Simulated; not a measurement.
The starting structures come from a database of crystals and need not be the phases stable at ambient conditions.

 Where the default PAW files enter, the runs use the earlier of the program's two default sets.

```yaml
crystal:
  lattice:
    - [6.47493, 0.00000, 0.00000]
    - [2.18794, 6.09407, 0.00000]
    - [2.14350, -3.04704, 3.72546]
  atoms:
    - { symbol: Zn, position: [0.00000, 0.00000, 0.00000] }
    - { symbol: Cu, position: [0.75000, 0.75000, 0.50000] }
    - { symbol: Cu, position: [0.25000, 0.25000, 0.50000] }
    - { symbol: Ge, position: [0.50000, 0.50000, 0.00000] }
    - { symbol: S, position: [0.12988, 0.61542, 0.48554] }
    - { symbol: S, position: [0.87012, 0.38458, 0.00000] }
    - { symbol: S, position: [0.61542, 0.12988, 0.51446] }
    - { symbol: S, position: [0.38458, 0.87012, 0.00000] }
```

Space group of this cell: I-42m. The cell is taken as given; by PBEsol its mean pressure is -0.8 GPa.

The current runs along the normal of the first two printed vectors, the (110) plane. All runs by the program, plane waves and PAW, without spin-orbit coupling; the base is PBEsol.

```csv
run,mean pressure (GPa),gap (eV),mid-gap κ (1/Å)
base,-0.8,0.42,0.052
all lengths scaled by 0.98,5.0,0.71,0.080
lda in place of pbesol,-3.5,0.37,0.046
"lengths across the current scaled by 0.98, ions clamped",3.0,(withheld),(withheld)
"lengths across the current scaled by 1.02, ions clamped",-3.7,(withheld),(withheld)
"lengths along the current scaled by 0.97, ions clamped",2.0,0.48,0.061
"lengths along the current scaled by 1.03, ions clamped",-3.0,(withheld),(withheld)
```

**Question.** What belongs in the gaps?

**Answer.** 
- lengths across the current scaled by 0.98, ions clamped, gap (eV): 0.55
- lengths across the current scaled by 0.98, ions clamped, mid-gap κ (1/Å): 0.072
- lengths across the current scaled by 1.02, ions clamped, gap (eV): 0.20
- lengths across the current scaled by 1.02, ions clamped, mid-gap κ (1/Å): 0.027
